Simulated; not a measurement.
A computed series for SnSe2: response to strain

Base system: SnSe$_{2}$ in the CdI2 type structure (space group P-3m1, No. 164; a = 3.8402 Å, c = 6.0066 Å; layered, stacked along the Cartesian z axis). Axes: x lies along a and z along c of the hexagonal cell.

Strains are applied to the cell and any free atomic positions relax; under biaxial strain the out-of-plane vector relaxes too.

All numbers come from PBE-D3(BJ), PAW, 420 eV (without spin-orbit coupling).

Only one of these has no band gap. Which?
A) biaxial strain +2.50 %, plane normal [001], relaxed out of plane
B) biaxial strain +2.00 %, plane normal [001], relaxed out of plane
C) biaxial strain +3.00 %, plane normal [001], relaxed out of plane

C, biaxial strain +3.00 %, plane normal [001], relaxed out of plane. Computed: biaxial strain +2.00 %, plane normal [001], relaxed out of plane: 0.16 eV; biaxial strain +2.50 %, plane normal [001], relaxed out of plane: 0.10 eV; biaxial strain +3.00 %, plane normal [001], relaxed out of plane: zero

Stability against distortions was not tested. All final runs are without spin polarisation. A zero or small gap of SnSe2 under biaxial strain +2.00 %, plane normal [001], relaxed out of plane, SnSe2 under biaxial strain +2.50 %, plane normal [001], relaxed out of plane and SnSe2 under biaxial strain +3.00 %, plane normal [001], relaxed out of plane can be the functional's error rather than a property of the material.
